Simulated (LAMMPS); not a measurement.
Melts of GaAs (zinc blende) cooled to 300 K at several rates.

Computed with classical MD on 64 atoms at zero pressure, pair style bop, file GaAs.bop.table (LAMMPS).

| cooling rate (K/s) | state | density | coordination number of As by Ga | rough cost |
|---|---|---|---|---|
| 3e+12 | crystallised | 5.39 g/cm³ (one sample) | 2.88 (counted to 2.86 Å) | 26 core-minutes |
| 1e+13 | glass | 5.50 g/cm³ (one sample) | 3.43 (counted to 2.94 Å) | 10 core-minutes |
| 1e+14 | glass | 5.59 g/cm³ (one sample) | 3.14 (counted to 2.94 Å) | 5 core-minutes |

Costs are rough and include melting and analysis.

Caution: the real compound melts congruently only under the pressure of its own vapour and loses its more volatile element when open.

Caution (row 3e+12): the cell keeps the atom count and shape of the starting crystal, which eases freezing. The solid that formed is not zinc blende, in which As has four Ga neighbours and no As ones: it keeps many As–As and Ga–Ga contacts, and its energy at 0 K is −3.16 eV/atom, against −3.37 eV/atom for zinc blende with the same potential.
